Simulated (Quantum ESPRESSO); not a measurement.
Density of states of MoTe2 (P6_3/mmc, 6 atoms in the cell).

```
CELL_PARAMETERS angstrom
      1.71934    -2.97799     0.00000
      1.71934     2.97799     0.00000
      0.00000     0.00000    13.63752
ATOMIC_POSITIONS crystal
  Te 0.33333 0.66667 0.87900
  Te 0.66667 0.33333 0.37900
  Te 0.66667 0.33333 0.12100
  Te 0.33333 0.66667 0.62100
  Mo 0.33333 0.66667 0.25000
  Mo 0.66667 0.33333 0.75000
```

Method: PBE, PSlibrary PAW (PBE) pseudopotentials (plane waves; Quantum ESPRESSO).

SCF settings: ecutwfc = 55 Ry; ecutrho = 330 Ry; occupations = smearing; smearing = fermi-dirac; degauss = 0.00147 Ry; potentials = {Te: Te.pbe-n-kjpaw_psl.1.0.0.UPF, Mo: Mo.pbe-spn-kjpaw_psl.1.0.0.UPF}; K_POINTS = automatic 6 6 2 0 0 0; conv_thr = 1e-11 Ry. Keys of the DOS step: nscf.calculation = nscf; nscf.verbosity = high; nscf.occupations = tetrahedra_opt; nscf.nbnd = 35; nscf.startingwfc = random; nscf.diago_thr_init = 1e-06; nscf.diagonalization = cg; nscf.K_POINTS = automatic 12 12 4 0 0 0; dos.x.fildos = dos.dat; dos.x.Emin = -15 eV; dos.x.Emax = 30 eV; dos.x.DeltaE = 0.05 eV; dos.x.ngauss = 0; dos.x.degauss = 0.005 Ry.

The starting cell has typed, rounded lattice constants, without a prior relaxation at this level. Its lattice was rescaled by a random factor within 2.5 % of one. Spin-orbit coupling is off.

Total DOS (both spins), as means of the tabulated values in each energy bin; the zero is the program's Fermi level or highest filled level, and the curve is cut to this window:

```
E (eV) | states/eV/cell
    -7.75 |  0.00
    -7.25 |  0.00
    -6.75 | ### 0.74
    -6.25 | ######## 2.14
    -5.75 | #################### 5.78
    -5.25 | ######### 2.57
    -4.75 | ########### 3.10
    -4.25 | ################### 5.30
    -3.75 | ################# 4.75
    -3.25 | #################### 5.57
    -2.75 | ################# 4.86
    -2.25 | ############################## 8.47
    -1.75 | ################# 4.90
    -1.25 | ################### 5.35
    -0.75 | ####### 1.92
    -0.25 |  0.01
     0.25 | #### 0.99
     0.75 | ################## 5.21
     1.25 | ########################### 7.51
     1.75 | #################### 5.54
     2.25 | ############ 3.26
```

The gap on the 12 12 4 mesh of the DOS step is 0.69 eV.
